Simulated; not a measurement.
# Sn: response to strain

Take Sn (space group I4_1/amd, No. 141; a = 5.887 Å, c = 3.186 Å; relaxed with 0.1 eV smearing) as the base. Axes: x, y, z lie along a, b, c of the conventional cell.

Strains are applied to the cell and any free atomic positions relax; under biaxial strain the out-of-plane vector relaxes too, while under uniaxial strain the other cell strains are held at zero.

Calculations: r2SCAN (PAW; 500 eV plane waves; no spin-orbit coupling).

Notes on the quantities. pressure: mean of the normal stresses, compression positive; energy relative to the base: free energy F.

```tsv
case	out-of-plane strain	pressure	energy relative to the base
base	–	0.0 GPa	0 meV/atom
biaxial strain −3.41 %, plane normal [001], relaxed out of plane	+3.37 %	2.6 GPa	+22 meV/atom
biaxial strain −2.06 %, plane normal [001], relaxed out of plane	+1.59 %	1.6 GPa	+8.1 meV/atom
biaxial strain −1.09 %, plane normal [001], relaxed out of plane	+0.59 %	0.9 GPa	+2.3 meV/atom
biaxial strain +0.74 %, plane normal [001], relaxed out of plane	-0.49 %	-0.5 GPa	+1.1 meV/atom
uniaxial strain ε_xx = −1.30 %	–	…	…
```

Question: Fill in the withheld entries from the trend.

Answer: 
- uniaxial strain ε_xx = −1.30 %, pressure: 0.7 GPa
- uniaxial strain ε_xx = −1.30 %, energy relative to the base: +1.2 meV/atom

A biaxial case was relaxed in a doubled cell and then solved in the primitive one. At −1.09 % a compressive stress of 0.2 GPa remains along the plane normal, so the out-of-plane strain there is rough and somewhat too small. Whether these cells are dynamically stable was not tested.
